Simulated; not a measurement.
Cost and result by functional for the adsorption energy of H on the 1x1 (0001) surface of hexagonal WC (cut with top plane W), one in a 2x2 cell, started at the site 'bridge W-W (span 2.9 Å)', in the program (plane waves, PAW). Single points on the PBE structure, on one kind of machine; costs are rough ratios of the slab run's core time (references not counted) to the cheapest single point. r2SCAN's cost holds its higher cutoff (500 against 420 eV). Differences are taken against r2SCAN for comparison alone: no measured value is at hand, so the table doesn't rank accuracy.

Host crystal: hexagonal WC, a metal or without a clear band gap (PBE).

Set-up: 29 atoms, 8.4 Å thick at the start under the adsorbate (thin: gaps and levels are the slab's own); mesh 6x6x1; 0.1 eV smearing; dipole correction on; 12 atoms held, the rest relaxed; start symmetry kept, larger cells not searched; no spin, no spin-orbit, no U, no dispersion correction. At the end it is bonded to 3 W. In PBE it is, or lies within 0.03 eV of, the lowest of the starts that converged. These notes are the PBE run's. Adsorption energies are against ½ H2(g). A negative adsorption energy means that the adsorbate is more stable on the surface than in its reference.

| functional | relative cost | adsorption energy (eV) | less r2SCAN (eV) |
|---|---|---|---|
| RPBE | 1 | -0.74 | 0.25 |
| r2SCAN | 2 | -0.99 | 0.00 |
| PBE (the relaxed run's value) | – | -0.89 | 0.10 |

The values span 0.25 eV, while the single points' costs differ by a factor of roughly 2. Differences are of unrounded values.

The program is an electronic-structure code.
